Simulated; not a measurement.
Consider Na3Sb (space group P6_3/mmc, No. 194; a = 5.3122 Å, c = 9.4529 Å). Axes: x lies along a and z along c of the hexagonal cell.

All numbers come from PBEsol, no spin-orbit coupling.

Now apply this change: every lattice vector is shortened by 0.75 %; the atoms relax in the strained cell.

### Question
Predict the stress tensor and what it implies for the stiffness.

### Answer
Stress of the strained cell less that of the base (GPa, compression positive):
```
   0.50    0.00    0.00
   0.00    0.50    0.00
   0.00    0.00    0.45
```

Then B = −ΔP/(ΔV/V₀) with ΔV/V₀ = -0.0223 gives secant stiffness values (nonlinear terms included at this strain): B (at held cell shape, above the free-shape value) ≈ 22 GPa.

Stability against distortions was not tested.
